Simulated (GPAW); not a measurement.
A working GPAW input for Zr₅AlPb₃ (P6_3/mcm, 18 atoms in the cell) (DFT PBEsol, plane waves, GPAW PAW datasets PBEsol (made by gpaw-setup)):

```python
from ase import Atoms
from ase.units import GPa
from gpaw import GPAW

atoms = Atoms(['Zr', 'Zr', 'Zr', 'Zr', 'Zr', 'Zr', 'Zr', 'Zr', 'Zr', 'Zr', 'Al', 'Al', 'Pb', 'Pb', 'Pb', 'Pb', 'Pb', 'Pb'],
              cell=[[8.822270, 0.000000, 0.000000],
                    [-4.411135, 7.640310, 0.000000],
                    [0.000000, 0.000000, 5.956110]],
              positions=[[-0.000004, 5.093543, 2.978055],
                         [4.411139, 2.546767, 2.978055],
                         [4.411139, 2.546767, 0.000000],
                         [-0.000004, 5.093543, 0.000000],
                         [6.473429, 0.000000, 1.489027],
                         [2.348841, 0.000000, 4.467083],
                         [3.236714, 5.606154, 4.467083],
                         [1.174421, 2.034156, 1.489027],
                         [-3.236714, 5.606154, 1.489027],
                         [-1.174421, 2.034156, 4.467083],
                         [0.000000, 0.000000, 2.978055],
                         [0.000000, 0.000000, 0.000000],
                         [3.409543, 0.000000, 1.489027],
                         [5.412727, 0.000000, 4.467083],
                         [1.704771, 2.952751, 4.467083],
                         [2.706364, 4.687559, 1.489027],
                         [-1.704771, 2.952751, 1.489027],
                         [-2.706364, 4.687559, 4.467083]],
              pbc=True)

calc = GPAW(mode={'name': 'pw', 'ecut': 550},
            xc='PBEsol',
            kpts={'size': (2, 2, 3), 'gamma': True},
            occupations={'name': 'methfessel-paxton', 'width': 0.05, 'order': 1},
            nbands=-22,
            symmetry={'symmorphic': False, 'tolerance': 0.0005},
            maxiter=120)

atoms.calc = calc

energy = atoms.get_potential_energy()
print('Energy (eV):', round(energy, 6))
forces = atoms.get_forces()
print('Forces (eV/Ang):')
print(forces.round(5))
stress = atoms.get_stress()
print('Stress (GPa, Voigt):', (stress / GPa).round(4))
```

The run converged in 31 iterations: free energy E − TS (from the program's reference atoms) -120.8619 eV; Fermi level (on the code's own zero) 9.45 eV; pressure -3.49 GPa; largest force (vector length) 0.180 eV/Å. Each of these slips is then made, one at a time:

(1)
```diff
+            charge=-1,
```

(2)
cell numbers converted the wrong way (times 0.529), with the atoms given as fractional coordinates (`scaled_positions` in place of `positions`), so that they shrink with the cell; maxiter: 120 → 60

How does each altered input end?


(1) An unintended net charge. The run converged in 24 iterations without an error; against the sound input the pressure goes from -3.49 to 1.30 GPa and the largest force goes from 0.180 to 0.154 eV/Å.

(2) Cell lengths in the wrong unit (bohr against Å). The run converged in 52 iterations without an error; against the sound input the free energy goes up by 101 eV/atom, the pressure goes from -3.49 to 8549 GPa and the largest force goes from 0.180 to 18.52 eV/Å.

The starting cell comes from a database of computed structures (which also holds hypothetical and non-ambient phases and stackings), without a prior relaxation at this level. In the base run, with a pressure of about -3 GPa the cell is away from its equilibrium volume at this level. Without a gap this mesh is coarse (it stands for a supercell whose shortest vector is 18 Å).

Left out of this page: 3 runs of the series outside the window shown, repeating another row's setting, or not comparable.
